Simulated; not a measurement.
A junction of GaN and ZnO (wurtzite type) with the (10-10) plane, the lattice of ZnO, an extra in-plane strain of -1 %, plain interfaces has a valence offset of -0.85 eV and a conduction offset of -1.29 eV (ZnO less GaN; cell of 4/4 layers).

Plane-wave PAW runs of the program at 420 eV without spin–orbit coupling: superlattices relaxed at PBE give the line-up of the potential, and HSE06 the edges of the strained bulks, on coarser meshes and at the points of PBE's edges. Conduction edges are the lowest valleys, and lattices are PBE's, which mostly lie over measured ones. Materials are held in the type named, stable or not, and perovskites are cubic and untilted by symmetry.

The pair is picked from cases where an offset moves by 0.05 eV or more; larger jumps than 0.2 eV per 1 % of strain, or 0.6 eV, are left out as doubtful line-ups.

Problem. How do they change on going to an extra in-plane strain of +1 %, all else kept?

Solution. The valence offset moves by -0.06 eV to -0.91 eV, and the conduction offset moves by +0.22 eV to -1.07 eV.
